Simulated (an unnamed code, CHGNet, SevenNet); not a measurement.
# GeS2 (I-42d, No. 122, 6 atoms in the cell; start mp-7582): lattice constant a by level of theory

No measured value is used here.

| level (code) | value (Å) |
|---|---|
| CHGNet 0.3.0 | 5.523 |
| CHGNet-r²SCAN | 5.596 |
| SevenNet-l3i5 | 5.759 |
| LDA (unnamed code) | 5.371 |
| PBE (unnamed code) | 5.802 |
| PBEsol (unnamed code) | 5.596 |
| PBE-D3(BJ) (unnamed code) | 5.457 |
| PBE-D4 (unnamed code) | 5.430 |

CHGNet 0.3.0, CHGNet-r²SCAN, SevenNet-l3i5, LDA, PBE, PBEsol, PBE-D3(BJ), PBE-D4: the relaxation could not lower the start's symmetry, so the cell can be a saddle point above a distorted one. The unnamed code's density-functional and Hartree–Fock values are scalar-relativistic unless marked +SOC, with PAW data made under PBE.

Machine-learned potentials (CHGNet 0.3.0, CHGNet-r²SCAN, SevenNet-l3i5) are trained on DFT data: a solid inside that data is no test of them.

A start named mp-… is a Materials Project structure, which need not be a measured phase.

The unnamed code is a program for electronic structure.
